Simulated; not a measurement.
**Pressure series in CsSrF3**

Take CsSrF3 in the cubic perovskite structure (space group Pm-3m, No. 221; a = 4.7649 Å; a cell from a computed database, its experimental status unchecked) as the base.

Cell and atoms are relaxed at each pressure.

Computed with r2SCAN, PAW, 500 eV (scalar-relativistic without spin-orbit coupling), earlier PAW set.

Computed cases, in order: pressure −2 GPa; pressure −1 GPa; 0 GPa (base); pressure 0.3 GPa; pressure 0.7 GPa; pressure 1.5 GPa; pressure 3 GPa; pressure 5 GPa; pressure 7.5 GPa; pressure 10 GPa.

**Question.** Between which two neighbouring cases does the gap turn between direct and indirect?

**Answer.** Between pressure −2 GPa (6.93 eV, indirect, R → Γ) and pressure −1 GPa (7.07 eV, direct at Γ). The whole series: pressure −2 GPa: 6.93 eV, indirect, R → Γ; pressure −1 GPa: 7.07 eV, direct at Γ; 0 GPa (base): 7.17 eV, direct at Γ; pressure 0.3 GPa: 7.20 eV, direct at Γ; pressure 0.7 GPa: 7.23 eV, direct at Γ; pressure 1.5 GPa: 7.30 eV, direct at Γ; pressure 3 GPa: 7.40 eV, direct at Γ; pressure 5 GPa: 7.52 eV, direct at Γ; pressure 7.5 GPa: 7.65 eV, direct at Γ; pressure 10 GPa: 7.76 eV, direct at Γ.

Load acts through the strain it causes; cell and atoms are relaxed under it. Whether these cells are dynamically stable was not tested. Competing high-pressure phases were not computed. Many cubic perovskites are stable only at high temperature; tilts and polar distortions were not tested.
